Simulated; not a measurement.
Base system: BeTe in the zinc blende structure (space group F-43m, No. 216; a = 5.664 Å). Axes: x, y, z lie along the cube axes.

Level of theory: Kohn–Sham DFT with the PBE functional, run with PAW and 420 eV plane waves, spin-orbit coupling left out.

Base values:

| Item | Result |
|---|---|
| Band gap | 2.03 eV |
| Shortest interatomic distance | 2.452 Å |

The change: tensor shear ε_xy = +1.71 % (engineering shear γ = 0.0342), atoms relaxed at fixed cell.

Question: What does the calculation give for the band gap, stress, energy relative to the base, largest internal atomic displacement and shortest interatomic distance after the change?

Answer: The band gap decreases by 0.20 eV (2.03 eV → 1.83 eV); the stress (xx, yy, zz, yz, xz, xy; compression positive) is (0.07, 0.07, 0.00, 0.00, 0.00, -1.69) GPa; the energy goes up by 4.1 meV/atom; the largest internal atomic displacement amounts to 0.011 Å; the shortest interatomic distance decreases by 0.015 Å to 2.437 Å.

Spin-orbit coupling, missing from the scalar runs, can matter with Te. The cells carry an imposed strain or load. No phonon test of stability was made.
